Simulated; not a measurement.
A run: KNbO3 with a change (pressure −1 GPa); r2SCAN (plane waves to 500 eV, PAW, no SOC), earlier PAW set.

Input:

Input:
```yaml
crystal:
  lattice:
    - [3.97498389, 0, 0]
    - [0, 3.97498389, 0]
    - [0, 0, 4.1102112405]
  atoms:
    - { symbol: Nb, position: [0.5, 0.5, 0.4527459308] }
    - { symbol: K, position: [0, 0, 0.9355109136] }
    - { symbol: O, position: [0.5, 0.5, 0.9012463363] }
    - { symbol: O, position: [0.5, 0, 0.4082484096] }
    - { symbol: O, position: [0, 0.5, 0.4082484096] }
basis: { ecutwfc: 500, ecutrho_ratio: 4, xc_grid: 4, fft_grid_basis: typed }
kpoints: { mp_grid: { grid: [8, 8, 8] } }
hamiltonian:
  xc: r2scan
  dispersion: none
  pseudopotentials: { paw: { folder: ./paw }, kind: paw }
scf: { occupations: { method: fermi_dirac, width: 0.05 } }
relax: { f_tol: 0.01, max_steps: 60, cell: { stress_tol: 0.02, p_target: -1.0 } }
output: { forces: true, stress: true }
checkpoint: { write: state.ck, write_every: 1000 }
```

Output (explanatory and most iteration lines left out):

```
Relaxation: its limit of steps is 60 (relax.max_steps)
Pseudopotential: Nb, paw, valence charge 13
Pseudopotential: K, paw, valence charge 9
Pseudopotential: O, paw, valence charge 6
Crystal: 5 atoms, lattice volume = 64.943 Å³
Basis set: ecut = 500 eV, 1655 PW (Γ), exchange–correlation on 120×120×120 points (64 copies of the dense FFT grid, shifted against one another)
Bands: 25, of which v1, the nominal top of the filled ones, is band 20 counted from 1 (19 counted from 0)
Symmetry: 8 space group operations
Space group: P4mm (ITA 99), of the structure as read, at distance tolerance 4.0e-5 Å
k-points: 75 of 512 (time reversal used)
Functional: x = r2scan, c = r2scan; τ floored in thin density (d = 2e-4 eV/Å³)
SCF iter   1: F=—  HF=-7819.273282 eV  |F-HF|=—  |Δ(HF+E_count)|=         —  Δρ=8.15e-2  dr2=6.05e0  dr2_τ=5.45e-1  ethr=3.10e-3  ⟨swp⟩=7.0  Hψ=9042  notcnv=0
SCF iter   2: F=—  HF=-7818.098129 eV  |F-HF|=—  |Δ(HF+E_count)|=    1.18e0  Δρ=4.26e-2  dr2=8.46e-1  dr2_τ=2.48e-1  ethr=3.10e-3  ⟨swp⟩=3.0  Hψ=4492  notcnv=0  defer=75
SCF 1 converged in 10 iterations: F = -7817.966063 eV  dr2 = 6.01e-9
relax step   1: F+E_penalty+E_count = -7817.96606297 eV  Δ(F+E_penalty+E_count) = +0.000e0 eV  max|allowed force component| = 5.475e-4 eV/Å  Δτ_max = 0.0000 Å  P = -0.002 GPa  Ω = 64.943 Å³  (10 SCF iters, dr2 threshold 1.00e-7 eV, accepted)
[... steps on the carried basis left out ...]
relax step   7: F+E_penalty+E_count = -7817.96415210 eV  Δ(F+E_penalty+E_count) = -3.311e-4 eV  max|allowed force component| = 4.162e-3 eV/Å  Δτ_max = 0.0000 Å  P = -1.001 GPa  Ω = 65.538 Å³  stress off target by 1.31e-2 GPa  SCF on the basis re-selected at this cell (its energy is not comparable with the rows above)  (7 SCF iters)
SCF converged after 7 iterations
Free energy (F): -7817.964152 eV
Internal energy: -7817.964152 eV  (E = F + TS)
E sigma→0 (E₀):  -7817.964152 eV
Fermi energy:    8.858550 eV
--- Forces (eV/Å), atoms counted from 1 ---
  atom   1  Nb     0.00000000    -0.00000000    -0.00094305
  atom   2  K      0.00000000    -0.00000000     0.00077475
  atom   3  O     -0.00000000    -0.00000000     0.00418209
  atom   4  O      0.00000000    -0.00000000    -0.00195561
  atom   5  O     -0.00000000     0.00000000    -0.00195561
--- Stress (GPa, compression-positive) ---
       -1.008011      -0.000000      -0.000000
       -0.000000      -1.008011      -0.000000
        0.000000      -0.000000      -0.986925
  P = ⅓ Tr σ = -1.0010 GPa (-10.010 kbar)
--- Relaxed structure (6 steps of the walk, 6 accepted, 1 SCFs on fresh bases) ---
  cell:  # Å, volume = 65.5385 Å³
    - [3.9791450057890216, -9.522863664256961e-35, -1.314155185667461e-32]
    - [-9.522863664256961e-35, 3.9791450057890216, 0.0]
    - [-1.358862215638253e-32, 0.0, 4.139203332448608]
  atoms:
    - { symbol: Nb, position: [0.5, 0.5, 0.45463094455968667] }
    - { symbol: K, position: [-4.198604858831437e-34, 1.6472184286297693e-83, 0.9370202683157323] }
    - { symbol: O, position: [0.5, 0.5, 0.8986053519297912] }
    - { symbol: O, position: [0.5, -2.6727647100921956e-51, 0.4078717175473948] }
    - { symbol: O, position: [1.2294508277573425e-34, 0.5, 0.4078717175473948] }
```

Load acts through the strain it causes; cell and atoms are relaxed under it. Whether these cells are dynamically stable was not tested. The cell was made from KNbO3 (space group P4mm, No. 99) by this change: pressure −1 GPa. This is not the structure that KNbO3 has at room temperature and ambient pressure.
